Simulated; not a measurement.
# Point defects in InN

The reference is a 16-atom supercell of InN in the zinc blende structure (space group F-43m, No. 216; a = 4.9992 Å) at its relaxed geometry.

One neutral defect a cell, atoms relaxed at fixed cell.

Method: r2SCAN/PAW, without spin-orbit coupling.

```tsv
variant	largest displacement of a host atom from its site in the perfect cell	pressure
perfect supercell	–	0.0 GPa
N interstitial (started 2.04 Å from the nearest host atom)	…	…
In interstitial (started 2.04 Å from the nearest host atom)	…	18.6 GPa
In vacancy	0.15 Å	0.0 GPa
H interstitial (started 2.16 Å from the nearest host atom), symmetric start	0.01 Å	1.7 GPa
```

**Question.** What belongs in the blanks?

**Answer.** 
- N interstitial (started 2.04 Å from the nearest host atom), largest displacement of a host atom from its site in the perfect cell: 0.66 Å
- N interstitial (started 2.04 Å from the nearest host atom), pressure: 8.6 GPa
- In interstitial (started 2.04 Å from the nearest host atom), largest displacement of a host atom from its site in the perfect cell: 0.19 Å

In so small a cell the defect repeats every few ångströms: this is an ordered compound, not a dilute defect. The mesh was chosen for an insulator and is coarse for the gapless case. Defects with a symmetric start kept the site's symmetry and may sit on a saddle; the others started slightly shaken. The final runs are not spin-polarised. This is not the structure that InN has at room temperature and ambient pressure.
